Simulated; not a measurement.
# GaN: x(In) = 0.5, 12 atoms, Cm (arrangement A)

Start from GaN in the wurtzite structure (space group P6_3mc, No. 186; a = 3.218 Å, c = 5.243 Å).

The other end (x = 1) is InN in the wurtzite structure (space group P6_3mc, No. 186): 16.06 Å³/atom, gap zero.

The change: In replaces 50.0 % of the Ga, ordered in a cell of 12 atoms (starting symmetry Cm) and fully relaxed.

Level of theory: Kohn–Sham DFT with the PBE functional, run with PAW and 420 eV plane waves, no SOC. k-mesh 10×10×5 (Γ-centred); smearing 0.05 eV (Fermi–Dirac), for the changed cell.

The density rises by 0.47 g/cm³, from 5.91 g/cm³ to 6.38 g/cm³ and the band gap shrinks by 1.40 eV to 0.31 eV. The gap character (in this cell's own zone, which can be folded) remains direct at Γ and the valence-band top at Γ (three highest levels, from the VBM) changes from 0.00, 0.00, -0.04 eV to 0.00, -0.06, -0.20 eV. The mixing energy is +0.06 eV/atom (to 0.01 eV only: unlike meshes or grids) and the mean first-shell distances amounts to Ga–N 2.011 Å (end compound 1.967 Å), In–N 2.152 Å (end compound 2.183 Å).

Final structure:

```
CELL_PARAMETERS angstrom
      6.25403    -1.69396     0.00000
      6.25403     1.69396     0.00000
     -2.09871     0.00000     7.83030
ATOMIC_POSITIONS crystal
  In 0.55752 0.55752 0.10611
  Ga 0.22154 0.22154 0.45545
  Ga 0.88671 0.88671 0.76787
  In 0.27789 0.27789 0.04901
  In 0.94422 0.94422 0.39955
  Ga 0.61350 0.61350 0.71775
  N  0.76193 0.76193 0.88081
  N  0.43082 0.43082 0.23729
  N  0.10492 0.10492 0.58361
  N  0.16029 0.16029 0.20373
  N  0.80910 0.80910 0.52277
  N  0.48196 0.48196 0.82565
```

Cost of the whole job for the changed cell (relaxation, final SCF and bands): roughly 15 core-minutes.

These are small ordered cells, not random alloys; other orderings at the same x differ. Whether these cells are dynamically stable was not tested. The final runs are not spin-polarised. A zero or small gap of InN can be the functional's error rather than a property of the material. Labels are those of the standard path for the cell's own space group.
